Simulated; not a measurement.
Consider the following.

```
CELL_PARAMETERS angstrom
      3.08921     0.00000     0.00000
      0.00000     3.08921     0.00000
      1.54460    -1.54460     2.21771
ATOMIC_POSITIONS crystal
  N  0.00000 0.00000 0.00000
  Ta 0.50000 0.50000 0.00000
```

No spin polarisation.

Computed with PBE, no spin-orbit coupling, earlier PAW set. Γ-centred 23×23×23 mesh, Fermi–Dirac width 0.1 eV.

Predict the in-plane stress and space group.

Mean in-plane stress (compression positive): +9.3 GPa
Space group: I4/mmm (No. 139)

The cells carry an imposed strain or load. Stability against distortions was not tested. All final runs are without spin polarisation. The cell was made from TaN in the rock salt structure (space group Fm-3m, No. 225) by this change: biaxial strain −1.08 %, plane normal [001], relaxed out of plane. This is not the structure that TaN has at room temperature and ambient pressure.
